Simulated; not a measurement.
The parent structure is Cu3N (space group Pm-3m, No. 221; a = 3.787 Å).

Computed with Kohn–Sham DFT with the r2SCAN functional, run with PAW and 500 eV plane waves, no spin-orbit coupling.

Carriers are added at fixed cell with a uniform background; the Fermi–Dirac width is that of 300 K.

One change was made to it. Results:

The gap between the host's bands increases by 0.275 eV (0.23 eV → 0.51 eV); the gap character remains indirect, R → M; the Fermi level relative to the doped band's edge (positive inside the band; to 0.05 eV) is +0.50 eV.

### Question
Name the change that was made.
(A) holes 1.0×10^22 cm⁻³
(B) holes 7.0×10^21 cm⁻³
(C) electrons 1.0×10^22 cm⁻³

### Answer
B, holes 7.0×10^21 cm⁻³. For comparison, the gap between the host's bands in the other runs: holes 1.0×10^22 cm⁻³ gives 0.63 eV; electrons 1.0×10^22 cm⁻³ gives 0.06 eV.

Charged cell with a jellium background: band edges are those of the host's band count, energies are not comparable with the neutral cell, and many-body gap narrowing is missing. Whether these cells are dynamically stable was not tested. The final runs are not spin-polarised. The zero or small gap of Cu3N can change with the level of theory.
